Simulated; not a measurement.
**graphite: the defect Na interstitial**

These are PBE-D3(BJ), PAW (plane waves to 420 eV) values and carry that method's errors. Cell and caveats: 64-site cell, two layers thick and held at the lattice constants of pristine graphite, so the layers can bulge around Na but the crystal can't expand along c as it does on intercalation, which raises E_f; 3×3×4 Γ-centred k-points; start: void with 7C nearest; not converged in cell size; relaxed from one start, so a lower configuration may exist.

Neighbours after relaxation, in Å: of the Na atom: nearest C 2.14, next C 2.36.

Formation energies E_f are those of the neutral cell. Chemical conditions: host crystal and elements as references (Δμ(Na) = 0.00 eV; Na taken from its element, since no compound that bounds it was computed at this level; only phases computed here count, gases as isolated molecules at 0 K). Reference phases: Na: bcc Na.

The name describes the start; the neighbours show where the atoms ended.

```
charge         moment (μB)  point group  largest move off a lattice site (Å)  E_f, host crystal and elements as references (eV)
------  ------------------  -----------  -----------------------------------  -------------------------------------------------
0       not spin-polarised          C3v                                 0.39                                               1.40
```

Point groups are those of the whole cell at tolerances of 0.03 and 0.1 Å ("near" where only the looser one holds); none is given for unsettled states.
